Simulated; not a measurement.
# NaF: response to strain

The parent structure is NaF in the rock salt structure (space group Fm-3m, No. 225).

```
CELL_PARAMETERS angstrom
      0.00000     2.31454     2.31454
      2.31454     0.00000     2.31454
      2.31454     2.31454     0.00000
ATOMIC_POSITIONS crystal
  Na 0.00000 0.00000 0.00000
  F  0.50000 0.50000 0.50000
```

Cartesian axes are those of the cell as printed.

Strains are applied to the cell and any free atomic positions relax.

Calculations: PBEsol/PAW, scalar-relativistic without spin-orbit coupling.

Notes on the quantities. energy relative to the base: free energy F; pressure: mean of the normal stresses, compression positive.

```
change                          energy relative to the base  band gap   pressure  shortest interatomic distance
------------------------------  ---------------------------  --------  ---------  -----------------------------
base                                             0 meV/atom   6.20 eV   0.00 GPa                        2.315 Å
uniaxial strain ε_zz = −3.00 %                +4.1 meV/atom   6.36 eV   1.71 GPa                        2.245 Å
uniaxial strain ε_zz = −2.50 %                +2.8 meV/atom   6.33 eV   1.39 GPa                        2.257 Å
uniaxial strain ε_zz = −1.00 %                +0.4 meV/atom   6.25 eV   0.51 GPa                        2.291 Å
uniaxial strain ε_zz = +0.50 %                +0.1 meV/atom   6.17 eV  -0.24 GPa                        2.315 Å
uniaxial strain ε_zz = +1.00 %                +0.4 meV/atom   6.15 eV  -0.46 GPa                        2.315 Å
uniaxial strain ε_zz = +1.50 %                +0.8 meV/atom   6.12 eV  -0.67 GPa                        2.315 Å
uniaxial strain ε_zz = +2.00 %                          [?]       [?]        [?]                        2.315 Å
uniaxial strain ε_zz = +2.50 %                +2.2 meV/atom   6.07 eV  -1.06 GPa                        2.315 Å
uniaxial strain ε_zz = +3.00 %                +3.1 meV/atom   6.04 eV  -1.25 GPa                        2.315 Å
```

Problem. Some entries are withheld; estimate them.

Solution. 
- uniaxial strain ε_zz = +2.00 %, energy relative to the base: +1.4 meV/atom
- uniaxial strain ε_zz = +2.00 %, band gap: 6.09 eV
- uniaxial strain ε_zz = +2.00 %, pressure: -0.87 GPa

No phonon test of stability was made.
